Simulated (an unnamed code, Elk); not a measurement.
An Elk input for a self-consistent single point of YPd₃ (Pm-3m, 4 atoms in the cell) (DFT, LDA (PW92), all-electron FP-LAPW, Elk's shipped species files, default APW+lo basis):

```
tasks
  0

rmtscf
  0.99

stype
  0

swidth
  0.00999582

maxscl
  100

avec
    7.7477259329    0.0000000000    0.0000000000
    0.0000000000    7.7477259329    0.0000000000
    0.0000000000    0.0000000000    7.7477259329

sppath
  'species/'

atoms
  2
  'Y.in'
  1
  0.0000000000  0.0000000000  0.0000000000    0.0 0.0 0.0
  'Pd.in'
  3
  0.5000000000  0.5000000000  0.0000000000    0.0 0.0 0.0
  0.0000000000  0.5000000000  0.5000000000    0.0 0.0 0.0
  0.5000000000  0.0000000000  0.5000000000    0.0 0.0 0.0

ngridk
  7 7 7
```

Problem. Give the unnamed-code input for the same structure, mesh, smearing and functional.

Solution. This is the input that was run; spellings and numerical settings could be chosen otherwise.

Unnamed-code input:
```yaml
crystal:
  lattice:
    - [4.09992000, 0.00000000, 0.00000000]
    - [0.00000000, 4.09992000, 0.00000000]
    - [0.00000000, 0.00000000, 4.09992000]
  atoms:
    - { symbol: Y, position: [0.00000000, 0.00000000, 0.00000000] }
    - { symbol: Pd, position: [0.50000000, 0.50000000, 0.00000000] }
    - { symbol: Pd, position: [0.00000000, 0.50000000, 0.50000000] }
    - { symbol: Pd, position: [0.50000000, 0.00000000, 0.50000000] }
basis:
  ecutwfc: 420.0
kpoints:
  mp_grid: { grid: [7, 7, 7] }
hamiltonian:
  xc: lda
  pseudopotentials: { paw: { folder: ./paw }, kind: paw }
scf:
  occupations: { method: gaussian, width: 0.272 }
output:
  forces: true
  eigenvalues: true
  stress: true
```

Basis settings and potentials, where a program has them, do not carry over. This input uses DFT, LDA (PW92), plane waves, PAW files made with PBE. LDA parametrisations can differ slightly between programs.

The starting cell comes from a database of computed structures (which also holds hypothetical and non-ambient phases and stackings), without a prior relaxation at this level.
